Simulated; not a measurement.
Output of an unnamed-code run (abridged):

```
WARN basis.ecutwfc = 420 eV, the default
Pseudopotentials: kind: paw
Pseudopotential: Zn, paw, valence charge 12
Pseudopotential: Cu, paw, valence charge 19
Pseudopotential: Sn, paw, valence charge 14
Pseudopotential: Se, paw, valence charge 16
Crystal: 8 atoms, lattice volume = 199.913 Å³
Basis set: ecut = 420 eV, 3891 PW (Γ), exchange–correlation on 96×96×96 points (8 copies of the dense FFT grid, shifted against one another)
Bands: 77, of which v1, the nominal top of the filled ones, is band 64 counted from 1 (63 counted from 0)
Symmetry: 4 space group operations
Space group: I-4 (ITA 82), of the structure as read, at distance tolerance 5.8e-5 Å
k-points: 14 of 64 (time reversal used)
Initial density: superposition of atomic densities (chi_scale 0.1, normalization cell, long waves kept (reshape's long-wave potential 0.01 eV rms))
Initial wavefunctions: pseudopotential atomic-orbital guess
Eigensolver: davidson
Functional: x = pbe(κ = 0.804, μ = 0.2195149727645171), c = pbe(β = 0.06672455060314922)
SCF iter   1: F=—  HF=-44474.364512 eV  |F-HF|=—  |Δ(HF+E_count)|=         —  Δρ=5.37e-2  dr2=5.14e0  ethr=3.10e-3  ⟨swp⟩=6.3  Hψ=4003  notcnv=0  defer=9
all-band conjugate gradients solve this SCF's bands
preconditioner: auto → Kerker (q_TF=auto, 2.533 Å⁻¹)
SCF iter   2: F=—  HF=-44473.477972 eV  |F-HF|=—  |Δ(HF+E_count)|=   8.87e-1  S|Δr|=    0.00e0  Δρ=3.59e-2  dr2=1.46e0  ethr=3.10e-3  ⟨swp⟩=2.0  Hψ=1710  notcnv=0  defer=96
preconditioner: auto → Resta (q_TF=auto, 2.533 Å⁻¹)
SCF iter   3: F=—  HF=-44473.221235 eV  |F-HF|=—  |Δ(HF+E_count)|=   2.57e-1  S|Δr|=    0.00e0  Δρ=1.85e-2  dr2=7.85e-1  ethr=1.14e-3  ⟨swp⟩=2.1  Hψ=2232  notcnv=0  defer=93
SCF iter   4: F=—  HF=-44473.108330 eV  |F-HF|=—  |Δ(HF+E_count)|=   1.13e-1  S|Δr|=    0.00e0  Δρ=1.06e-2  dr2=1.46e-1  ethr=6.13e-4  ⟨swp⟩=2.0  Hψ=1440  notcnv=0  defer=93
SCF iter   5: F=—  HF=-44473.109765 eV  |F-HF|=—  |Δ(HF+E_count)|=   1.43e-3  S|Δr|=    0.00e0  Δρ=6.11e-3  dr2=4.32e-2  ethr=1.14e-4  ⟨swp⟩=2.0  Hψ=1699  notcnv=0  defer=101
SCF iter   6: F=—  HF=-44473.109324 eV  |F-HF|=—  |Δ(HF+E_count)|=   4.40e-4  S|Δr|=    0.00e0  Δρ=1.79e-3  dr2=6.92e-3  ethr=3.37e-5  ⟨swp⟩=2.0  Hψ=1350  notcnv=0  defer=101
SCF iter   7: F=—  HF=-44473.109261 eV  |F-HF|=—  |Δ(HF+E_count)|=   6.35e-5  S|Δr|=    0.00e0  Δρ=1.66e-3  dr2=4.35e-3  ethr=5.41e-6  ⟨swp⟩=3.0  Hψ=1889  notcnv=0  defer=101
SCF iter   8: F=—  HF=-44473.109300 eV  |F-HF|=—  |Δ(HF+E_count)|=   3.88e-5  S|Δr|=    0.00e0  Δρ=9.37e-4  dr2=1.46e-3  ethr=3.40e-6  ⟨swp⟩=2.0  Hψ=1196  notcnv=0  defer=101
SCF iter   9: F=—  HF=-44473.109837 eV  |F-HF|=—  |Δ(HF+E_count)|=   5.38e-4  S|Δr|=    0.00e0  Δρ=5.47e-4  dr2=4.13e-4  ethr=1.14e-6  ⟨swp⟩=2.0  Hψ=1450  notcnv=0  defer=101
SCF iter  10: F=—  HF=-44473.109880 eV  |F-HF|=—  |Δ(HF+E_count)|=   4.31e-5  S|Δr|=    0.00e0  Δρ=1.91e-4  dr2=4.78e-5  ethr=3.22e-7  ⟨swp⟩=1.9  Hψ=1323  notcnv=0  defer=101
SCF iter  11: F=—  HF=-44473.109877 eV  |F-HF|=—  |Δ(HF+E_count)|=   3.42e-6  S|Δr|=    0.00e0  Δρ=4.38e-5  dr2=3.28e-6  ethr=3.73e-8  ⟨swp⟩=2.0  Hψ=1375  notcnv=0  defer=101
SCF iter  12: F=—  HF=-44473.109878 eV  |F-HF|=—  |Δ(HF+E_count)|=   7.90e-7  S|Δr|=    0.00e0  Δρ=1.26e-5  dr2=2.57e-7  ethr=2.56e-9  ⟨swp⟩=2.0  Hψ=1482  notcnv=0  defer=101
SCF iter  13: F=—  HF=-44473.109878 eV  |F-HF|=—  |Δ(HF+E_count)|=   2.65e-7  S|Δr|=    0.00e0  Δρ=8.90e-6  dr2=1.04e-7  ethr=7.81e-11  ⟨swp⟩=11.5  Hψ=5551  notcnv=0
SCF iter  14: F=-44473.109878 eV  HF=-44473.109878 eV  |F-HF|=5.36e-9  |Δ(HF+E_count)|=   2.00e-8  S|Δr|=    0.00e0  Δρ=3.44e-6  dr2=1.65e-8  ethr=7.81e-11  ⟨swp⟩=4.6  Hψ=4040  notcnv=0
SCF 1 converged in 14 iterations: F = -44473.109878 eV  dr2 = 1.65e-8
SCF converged after 14 iterations
Stability not checked (fill_not_monotonic)
Free energy (F): -44473.109878 eV
Harris-Foulkes:  -44473.109878 eV  (|F-HF|=5.36e-9)
Internal energy: -44473.119599 eV  (E = F + TS)
E sigma→0 (E₀):  -44473.113118 eV
Entropy (-TS):   0.009721 eV (1.215 meV/atom)
Fermi energy:    7.264321 eV
Step filling:    the computed levels leave a gap of 0.0499 eV = 0.4 smearing widths
--- Per-component energies (eV) ---
  E_band       = -2765.366046
  E_kinetic    = 1271.223670
  E_local      = -27010.692158  (includes V_loc(G=0)·N_el)
  E_nonlocal   = 1346.347098
  E_hartree    = 12645.689550
  E_xc         = -676.127833
  E_vxc        = -662.166225  (∫ρ·V_xc dr)
  E_paw        = -18430.336689  (= ΣΔE_a)
  E_vpaw       = -3001.445960  (= ΣTr[D̂ρ^β])
  E_aug_tail   = 0.000543  (compensation charges beyond the density's cutoff)
  E_ewald      = -13619.223780
  E_smearing   = 0.009721  (= −TS)
  E_closure    = 0.000000  (closes the sum)
  Σ components = -44473.109878   (vs F -44473.109878, Δ=0.00e0)
--- Forces (eV/Å), atoms counted from 1 ---
  atom   1  Zn    -0.00000000     0.00000000     0.00000000
  atom   2  Cu     0.00000000    -0.00000000     0.00000000
  atom   3  Cu    -0.00000000    -0.00000000     0.00000000
  atom   4  Sn     0.00000000    -0.00000000     0.00000000
  atom   5  Se     0.06059402    -0.03818152     0.00516011
  atom   6  Se    -0.03818152    -0.06059402    -0.00516011
  atom   7  Se    -0.06059402     0.03818152     0.00516011
  atom   8  Se     0.03818152     0.06059402    -0.00516011
  max |Σ_I F_I| component: 4.16e-17 eV/Å
--- Stress (GPa, compression-positive) ---
       -2.227013       0.000000      -0.000000
       -0.000000      -2.227013      -0.000000
       -0.000000      -0.000000      -2.058633
  P = ⅓ Tr σ = -2.1709 GPa (-21.709 kbar)
  The stress holds the Pulay correction. Without it, at fixed plane waves, as pw.x and ABINIT print it: P = -2.2163 GPa
--- Band table (eV; the first three rows and the last of 14) ---
  k-point 0: bands = ["-104.2453", "-104.2178", "-61.7006", "-61.6278", "-61.6278", "-61.6153", "-61.6153", "-61.5931", "-40.5620", "-40.5620", "-40.5619", "-40.5619", "-40.5370", "-40.5369", "-40.5369", "-40.5369", "-40.5150", "-40.5150", [...]
  k-point 1: bands = ["-104.2453", "-104.2178", "-61.7006", "-61.6278", "-61.6278", "-61.6153", "-61.6153", "-61.5931", "-40.5620", "-40.5620", "-40.5619", "-40.5619", "-40.5370", "-40.5369", "-40.5369", "-40.5369", "-40.5150", "-40.5150", [...]
  k-point 2: bands = ["-104.2453", "-104.2178", "-61.7006", "-61.6278", "-61.6278", "-61.6153", "-61.6153", "-61.5931", "-40.5620", "-40.5619", "-40.5619", "-40.5619", "-40.5370", "-40.5369", "-40.5369", "-40.5369", "-40.5150", "-40.5150", [...]
  k-point 13: bands = ["-104.2453", "-104.2178", "-61.7006", "-61.6278", "-61.6278", "-61.6153", "-61.6153", "-61.5931", "-40.5621", "-40.5619", "-40.5619", "-40.5619", "-40.5370", "-40.5369", "-40.5369", "-40.5369", "-40.5150", "-40.5150", [...]
```

The structure:

```
CELL_PARAMETERS angstrom
     -2.92892     2.92892     5.82593
      2.92892    -2.92892     5.82593
      2.92892     2.92892    -5.82593
ATOMIC_POSITIONS crystal
  Zn 0.75000 0.25000 0.50000
  Cu 0.25000 0.75000 0.50000
  Cu 0.00000 0.00000 0.00000
  Sn 0.50000 0.50000 0.00000
  Se 0.62975 0.63653 0.52624
  Se 0.36347 0.88971 0.99322
  Se 0.11029 0.10351 0.47376
  Se 0.89649 0.37025 0.00678
```

**Question.** Reconstruct the input of this run.

**Answer.** Other spellings and defaults could give the same log, and not every line can be read from it. The input that was run (DFT, PBE, plane waves, PAW files):

Unnamed-code input:
```yaml
# ZnCu2SnSe4
crystal:
  lattice:
    - [-2.928920, 2.928920, 5.825927]
    - [2.928920, -2.928920, 5.825927]
    - [2.928920, 2.928920, -5.825927]
  atoms:
    - { symbol: Zn, position_ang: [-0.000000, 2.928920, 2.912964] }
    - { symbol: Cu, position_ang: [2.928920, 0.000000, 2.912964] }
    - { symbol: Cu, position_ang: [0.000000, 0.000000, 0.000000] }
    - { symbol: Sn, position_ang: [0.000000, 0.000000, 5.825927] }
    - { symbol: Se, position_ang: [1.561173, 1.521457, 4.311419] }
    - { symbol: Se, position_ang: [4.450377, 1.367747, 1.514508] }
    - { symbol: Se, position_ang: [1.367747, 1.407463, -1.514508] }
    - { symbol: Se, position_ang: [-1.521457, 1.561173, 7.340435] }
kpoints:
  mp_grid: { grid: [4, 4, 4] }
hamiltonian:
  xc: pbe
  pseudopotentials: { paw: { folder: ./paw }, kind: paw }
scf:
  occupations: { method: cold, width: 0.136 }
output:
  forces: true
  eigenvalues: true
  stress: true
```

The starting cell comes from a database of computed structures (which also holds hypothetical and non-ambient phases and stackings), without a prior relaxation at this level. Its lattice was rescaled by a random factor within 2.5 % of one. Spin polarisation is off. The unnamed code's pressure includes its estimate of the finite-basis (Pulay) stress. The run gives no clean gap (levels at the Fermi energy touch, overlap or are partly filled at this smearing), which alone does not show that the compound is a metal.

The unnamed code is a first-principles code.
